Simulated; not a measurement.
The reference is PtS (space group P4_2/mmc, No. 131; a = 3.475 Å, c = 6.067 Å). Axes: x, y, z lie along a, b, c of the conventional cell.

The change: uniaxial strain ε_yy = −4.76 %, all other strain components held at zero, atoms relaxed at fixed cell.

Levels (PAW): PBEsol (420 eV, no spin-orbit coupling); r2SCAN (500 eV, scalar-relativistic without spin-orbit coupling); HSE06 (420 eV, no spin-orbit coupling).

At the geometry relaxed with PBEsol, these levels gave the following band gaps, in shuffled order: (a) 1.38 eV, (b) 0.34 eV, (c) 0.65 eV.

Problem. Match each gap to its level.

Solution. (a) HSE06; (b) PBEsol; (c) r2SCAN.

Single points use the geometry relaxed with PBEsol. The hybrid gap comes from the SCF mesh plus the semilocal run's edge points and a few special points and is an upper bound. Spin-orbit coupling, missing from the scalar runs, can matter with Pt. Whether these cells are dynamically stable was not tested.
